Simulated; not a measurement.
Al_C in 4H silicon carbide: one set of geometries, relaxed with PBE, evaluated (PAW, plane waves to 420 eV, 500 eV under r2SCAN) with PBE, r2SCAN.

Set-up: 96-site cell; 2×2×2 shifted k-points; start: the C(k) site; charged states image-corrected; energies good to tenths of an eV; flagged in the runs: a host whose relaxation on this sampling wasn't shown to rest, a strain field that reaches the edge of the cell.

```tsv
quantity	PBE	r2SCAN
host gap (eV)	2.22	2.59
ε(+1/0) above the VBM (eV)	0.81	0.96
ε(0/−1) above the VBM (eV)	1.34	1.50
largest moment on one atom at charge +1 (μB)	0.18	0.19
largest moment on one atom at charge 0 (μB)	0.08	0.09
```

PBE narrows the gap by 0.37 eV against r2SCAN, the highest level run, and puts the levels 0.15 eV lower above the valence-band maximum on average.

The program is a code for electronic structure.
